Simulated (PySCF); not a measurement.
PySCF 2.14.0, B3LYP/def2-svp: Cd(Cl)(OMe)(OH2)2 (C[O][Cd](<-[OH2])(<-[OH2])[Cl]), 13 atoms. The geometry is a generated start, not checked to be a minimum at this level.

```yaml
task: energy and gradient
method: b3lyp
basis: def2-svp
mol.max_memory: 7000 MB
mf.init_guess: minao (default)
mf.DIIS: CDIIS (default)
mf.diis_space: 8 (default)
mf.conv_tol: 1e-09 (default)
mf.grids.level: 3 (default)
effective_core_potentials: those of the basis set, past Kr
basis functions (reference run): 140
grid points (reference run): 166296
```

```xyz
13

Cd    -0.9230     0.4888     0.7588
Cl     0.1038     1.2822     2.6490
O      0.4418    -0.5077    -0.3512
C      0.2836    -0.9341    -1.6736
H      0.2268    -0.0891    -2.3730
H      1.1620    -1.5348    -1.9392
H     -0.6106    -1.5586    -1.8043
O     -0.1529     2.6934    -0.1708
H      0.6404     2.4906    -0.6795
H      0.1526     3.0345     0.6852
O     -0.8328    -1.8191     1.6064
H     -0.3119    -1.7728     2.4192
H     -0.1798    -1.7733     0.8730
```

The reference run uses exact four-centre integrals. Single runs; times are not shown.

Settings tried, all else as in the reference:
- density fitting
- density fitting, auxbasis = def2-universal-jfit
- density fitting of J alone, exact K
- density fitting, auxbasis = autoaux

Question: Which settings reproduce the reference to 1.0 meV/atom in energy, 10 meV/Å in forces (largest component)?

Answer: Within it: density fitting, auxbasis = autoaux; density fitting; density fitting of J alone, exact K. Outside: density fitting, auxbasis = def2-universal-jfit.

| setting | energy against the reference | difference in forces (largest component) |
|---|---|---|
| density fitting, auxbasis = autoaux | +0.039 meV/atom | 1.5 meV/Å |
| density fitting | −0.23 meV/atom | 0.31 meV/Å |
| density fitting of J alone, exact K | −0.43 meV/atom | 0.38 meV/Å |
| density fitting, auxbasis = def2-universal-jfit | +1100 meV/atom | 620 meV/Å |

Total energies are compared; such shifts often cancel in part in energy differences. def2-universal-jfit is made for Coulomb alone and misses functions that exchange needs. No test of the SCF solution's stability was run. Also tried and not ranked: density fitting, auxbasis = def2-universal-jkfit (same energy as a listed run); COSX exchange (sgx_fit, pjs) with fitted J, mf.with_df.grids_level_i = 1, mf.with_df.grids_level_f = 1 (gradient came out as NaN); COSX exchange (sgx_fit, pjs) with fitted J, mf.with_df.grids_level_i = 1, mf.with_df.grids_level_f = 2 (default) (gradient came out as NaN); COSX exchange (sgx_fit, pjs) with fitted J, mf.with_df.grids_level_i = 1, mf.with_df.grids_level_f = 3 (gradient came out as NaN); COSX exchange (sgx_fit, pjs) with fitted J, mf.with_df.grids_level_i = 1, mf.with_df.grids_level_f = 4 (gradient came out as NaN). The tolerance is a choice made for this comparison.
